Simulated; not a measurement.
A 95-atom cell of Si on the Al site + N vacancy in wurtzite AlN, charge +1, off equilibrium (a step of a relaxation). The numbers are results of PBE, PAW (plane waves to 420 eV), not measurements. 2×2×2 shifted k-points, spin-polarised from a moment of 1 μB. The relaxation began from the geometry relaxed at the charge before, with small random moves.

```
95
Lattice="9.391 0.000 0.000 0.000 10.844 0.000 0.000 0.000 10.036" Properties=species:S:1:pos:R:3 pbc="T T T"
Si     0.075     1.774     4.946
Al     0.018     3.589     2.457
Al     1.573     0.899     2.422
Al     1.593     4.490     5.018
N      0.006     1.803     1.881
N      0.013     3.524     4.417
N      1.559     0.913     4.346
N      1.572     4.518     1.915
Al    -0.021     1.822    10.013
Al    -0.037     3.620     7.590
Al     1.512     0.923     7.498
Al     1.576     4.532    10.039
N     -0.002     3.652     9.511
N      1.553     0.907     9.416
N      1.552     4.482     6.902
Al     0.004     7.217     5.001
Al     0.004     9.027     2.490
Al     1.566     6.324     2.495
Al     1.559     9.920     4.996
N      0.002     7.223     1.897
N     -0.005     9.034     4.393
N      1.562     6.309     4.407
N      1.565     9.929     1.887
Al    -0.003     7.224    10.018
Al     0.011     9.037     7.513
Al     1.553     6.321     7.516
Al     1.558     9.931    10.014
N     -0.003     7.216     6.911
N     -0.008     9.035     9.428
N      1.568     6.327     9.423
N      1.530     9.939     6.885
Al     3.158     1.809     4.986
Al     3.141     3.618     2.478
Al     4.701     0.897     2.491
Al     4.702     4.522     4.997
N      3.138     1.806     1.883
N      3.143     3.621     4.410
N      4.705     0.890     4.405
N      4.698     4.523     1.889
Al     3.130     1.811    10.005
Al     3.124     3.616     7.519
Al     4.680     0.901     7.506
Al     4.691     4.528    10.008
N      3.133     1.819     6.902
N      3.123     3.622     9.421
N      4.689     0.912     9.419
N      4.690     4.541     6.909
Al     3.131     7.222     4.998
Al     3.137     9.031     2.482
Al     4.697     6.329     2.482
Al     4.702     9.927     5.000
N      3.131     7.226     1.889
N      3.131     9.036     4.400
N      4.699     6.324     4.398
N      4.699     9.939     1.891
Al     3.125     7.236    10.012
Al     3.133     9.043     7.508
Al     4.694     6.341     7.508
Al     4.694     9.943    10.010
N      3.116     7.234     6.905
N      3.126     9.042     9.415
N      4.693     6.332     9.418
N      4.692     9.938     6.910
Al     6.278     1.812     5.026
Al     6.255     3.622     2.498
Al     7.842     0.925     2.464
Al     7.828     4.494     4.982
N      6.262     1.809     1.921
N      6.254     3.625     4.408
N      7.900     0.933     4.391
N      7.816     4.517     1.923
Al     6.236     1.813    10.048
Al     6.255     3.639     7.534
Al     7.788     0.923     7.588
Al     7.809     4.536    10.051
N      6.259     1.815     6.891
N      6.261     3.612     9.426
N      7.785     0.888     9.502
N      7.814     4.515     6.919
Al     6.271     7.223     4.998
Al     6.264     9.039     2.493
Al     7.827     6.330     2.494
Al     7.863     9.932     4.987
N      6.261     7.228     1.895
N      6.274     9.039     4.406
N      7.839     6.311     4.406
N      7.825     9.930     1.911
Al     6.256     7.236    10.014
Al     6.268     9.049     7.507
Al     7.824     6.317     7.512
Al     7.817     9.922    10.040
N      6.269     7.237     6.907
N      6.261     9.037     9.417
N      7.820     6.322     9.423
N      7.837     9.972     6.908
```

Which atoms (counted from 1) feel the largest forces, and how much energy is released by the end of this relaxation?


```tsv
atom	Fx	Fy	Fz	size (eV/Å)
N70	0.65	0.42	0.33	0.84
N31	0.39	0.60	0.29	0.77
N44	-0.67	-0.27	-0.01	0.73
Al64	-0.16	0.18	-0.68	0.72
N76	0.19	0.06	0.67	0.70
N15	-0.43	-0.05	0.53	0.69
```
Relaxation lowers the energy by 0.22 eV.
